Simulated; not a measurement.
The structure below was relaxed with PBE (plane waves to 420 eV, PAW, spin-orbit coupling left out), earlier PAW set.

```yaml
crystal:
  lattice:
    - [5.72416, 0.00000, 0.00000]
    - [0.00000, 5.72416, 0.00000]
    - [0.00000, 0.00000, 5.72416]
  atoms:
    - { symbol: K, position: [0.00000, 0.00000, 0.00000] }
    - { symbol: Cs, position: [0.50000, 0.50000, 0.50000] }
```

**Question.** Find the space group and the Wyckoff positions.

**Answer.** Space group Pm-3m (No. 221); a = b = c = 5.7242 Å, α = β = γ = 90.00°

```tsv
atom	site	symmetry	x	y	z
K	1a	m-3m	0.0000	0.0000	0.0000
Cs	1b	m-3m	0.5000	0.5000	0.5000
```

**Question.** Describe the coordination.

**Answer.** The crystal has 2 atoms in its conventional cell. Cell: a = 5.724 Å, b = 5.724 Å, c = 5.724 Å, α = 90.00°, β = 90.00°, γ = 90.00°. K is coordinated by 8 Cs at 4.957 Å (cubic). Cs is coordinated by 8 K at 4.957 Å and 6 Cs at 5.724 Å. (Neighbours: up to the widest gap in distance over summed covalent radii, below 1.35, at either atom.)

Each cell is one ordered arrangement of few atoms, which overstates ordering effects compared with a random alloy. No phonon test of stability was made. The cell was made from Cs by this change: x(K) = 0.5, 2 atoms, Pm-3m.

The program is a code for electronic structure.
